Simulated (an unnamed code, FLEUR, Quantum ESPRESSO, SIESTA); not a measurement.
Code comparison for LaBr₂ (P6_3/mmc, 6 atoms in the cell)

Self-consistent single point without spin polarisation; magnetic states were not tried, though La keeps about one d electron here.

```
CELL_PARAMETERS angstrom
      4.12943     0.00000     0.00000
     -2.06472     3.57619     0.00000
      0.00000     0.00000    15.23915
ATOMIC_POSITIONS crystal
  La 0.00000 0.00000 0.75000
  La 0.00000 0.00000 0.25000
  Br 0.33333 0.66667 0.12424
  Br 0.66667 0.33333 0.87576
  Br 0.66667 0.33333 0.62424
  Br 0.33333 0.66667 0.37576
```

All programs got the same cell, k-point mesh and kind of occupations (some realise fixed ones as a very narrow smearing) (in the unnamed code's words: kpoints.mp_grid.grid = 5 5 2; scf.occupations.method = fixed); potentials, basis and cutoffs are each program's usual ones.

```json
[
 {"code": "FLEUR", "model": "PBEsol, all-electron FLAPW (FLEUR), scalar-relativistic valence", "pressure (GPa)": "–", "largest force (eV/Å)": "0.291", "k-points": "10", "cutoff": "Kmax 3.8 1/bohr"},
 {"code": "unnamed code", "model": "PBEsol, PAW files made with PBE", "pressure (GPa)": "-1.50", "largest force (eV/Å)": "0.262", "k-points": "10", "cutoff": "420 eV"},
 {"code": "SIESTA", "model": "GGA PBEsol, numerical atomic orbitals DZP, PseudoDojo PBEsol standard norm-conserving potentials (rewritten from UPF to PSML)", "pressure (GPa)": "-1.16", "largest force (eV/Å)": "0.077", "k-points": "28", "cutoff": "grid 350 Ry"},
 {"code": "Quantum ESPRESSO", "model": "PBEsol, GBRV 1.5 ultrasoft (PBESOL) pseudopotentials", "pressure (GPa)": "-1.51", "largest force (eV/Å)": "0.253", "k-points": "10", "cutoff": "40 Ry"}
]
```

A dash marks a value that a program does not give, or that is left out as unsure.

The spread over the programs that give each value: pressure within 0.35 GPa; largest force within 0.214 eV/Å.

The starting cell comes from a database of computed structures (which also holds hypothetical and non-ambient phases and stackings), without a prior relaxation at this level. Its lattice was rescaled by a random factor within 2.5 % of one.

Task: Why do the programs differ, and what cannot be compared?

Result: The programs do not all hold the same electronic state. The bands overlap on this mesh (in Quantum ESPRESSO the highest occupied level is at 6.33 eV, the lowest unoccupied one at 5.96 eV). Fixed occupations in the unnamed code and Quantum ESPRESSO still fill the same number of bands at every k-point, which is not the ground-state filling of a metal, while the very narrow smearing in FLEUR and SIESTA fills levels up to a common Fermi level. Differences can also come from the potentials, where these differ, and from what each basis and cutoff leave unconverged; these rows do not separate the causes. The zero of total energies and Fermi levels follows the potentials and each program's conventions, so they are not compared here. SIESTA uses small atom-centred bases, whose incompleteness enters pressures, forces and empty levels differently from a plane-wave cutoff. FLEUR treats all electrons, but the usual bases taken here (sphere radii, linearisation, local orbitals, empty states) were not tested for convergence, so the values are no reference for the others. The unnamed code's pressure is given at a fixed set of plane waves, as the other plane-wave codes print theirs. The programs reduce the same mesh by symmetry to different extents, which changes the work and not the result. In the force vectors, SIESTA (by 0.180) lies more than 0.08 eV/Å from the median of the plane-wave programs.

Left out of this page: ABINIT (stopped by limits of time or memory); CP2K (failed or unconverged); Elk (not drawn, or without a comparable value).

Keys are those of the unnamed code.
